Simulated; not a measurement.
Surface energy of the (10-12) surface of hcp Tl in its 1x1 cell, outermost plane spacing 1.39 Å in the ideal cut (one of several cuts of this face), worked from total energies, which count from the potentials' own zero.

Method: PBE (plane waves to 420 eV, PAW).

Set-up: 12 atoms, 11.9 Å thick at the start; mesh 11x5x1; 0.1 eV smearing; dipole correction on; all atoms relaxed; start symmetry kept, larger cells not searched; no spin, no spin-orbit, no U.

| quantity | value |
|---|---|
| slab, Tl12 | -137328.6377 eV |
| bulk cell, Tl2, on the slab's in-plane mesh | -22888.3058 eV |
| area of one face | 30.060 Å² |

### Question
What surface energy follows, as the mean over the slab's two faces?

### Answer
the slab holds N = 6 bulk cells, so E(slab) − N·E(bulk) = 1.197 eV. Divided by 2A = 60.12 Å² this is 19.9 meV/Å², and with 1 eV/Å² = 16.02 J/m², γ = 0.32 J/m².
